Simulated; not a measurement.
System: TeO2 (P4₁2₁2, No. 92, 12 atoms in the cell; start mp-561224). Method: LDA (plane waves, PAW).

Run with plane-wave cutoff 520 eV, 8×8×6 k mesh (along the axes of the cell as run), Fermi–Dirac smearing 0.01 eV, scalar-relativistic PAW data made under PBE.

Cell (relaxed at this level):

```xyz
12
Lattice="4.7426 0.0000 0.0000 0.0000 4.7434 0.0000 0.0000 0.0000 7.3744" Properties=species:S:1:pos:R:3 pbc="T T T"
Te     3.4944     2.4344     2.7654
Te     3.6195     2.3090     6.4526
Te     1.1231     4.6807     4.6090
Te     1.2482     0.0627     0.9218
O      2.3637     0.6617     6.8705
O      4.7502     4.0817     3.1833
O     -0.0076     1.7100     0.5039
O      2.3789     3.0334     4.1911
O      1.8476     1.1779     2.3475
O      0.5237     3.5655     6.0347
O      4.2189     1.1938     5.0269
O      2.8950     3.5496     1.3397
```

**Question.** Estimate the band gap and direct gap at Γ that the calculation returns.

**Answer.** 
- band gap: 2.95 eV (on the SCF k mesh)
- direct gap at Γ: 3.71 eV

Note: the relaxation could not lower the start's symmetry, so the cell can be a saddle point above a distorted one.

Spin–orbit coupling is not included.

Static lattice: no zero-point or thermal effects.

Computing time: very roughly 16 core-minutes.

A start named mp-… is a Materials Project structure, which need not be a measured phase.
